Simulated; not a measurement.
Ni on the Al site in metastable zinc-blende AlN: one set of geometries, relaxed with PBE, evaluated (PAW, plane waves to 420 eV, 500 eV under r2SCAN) with PBE, r2SCAN.

Cell and caveats: 64-site cell; 2×2×2 shifted k-points; start: the Al site; charged states image-corrected; no Hubbard U; not converged in cell size; flagged in the runs: a doubtful potential alignment.

```tsv
quantity	PBE	r2SCAN
host gap (eV)	3.31	3.92
ε(+1/0) above the VBM (eV)	0.35	0.22
ε(0/−1) above the VBM (eV)	2.08	2.16
largest moment on one atom at charge +1 (μB)	1.06	1.27
neutral formation energy against fcc Al, fcc Ni, ferromagnetic (eV)	4.98	4.88
largest moment on one atom at charge 0 (μB)	1.55	1.70
largest moment on one atom at charge −1 (μB)	1.30	1.47
```

PBE narrows the gap by 0.61 eV against r2SCAN, the highest level run, and shifts the two levels in opposite directions against the valence-band maximum: ε(+1/0) lies higher with PBE, ε(0/−1) lower.

The program is a first-principles code.
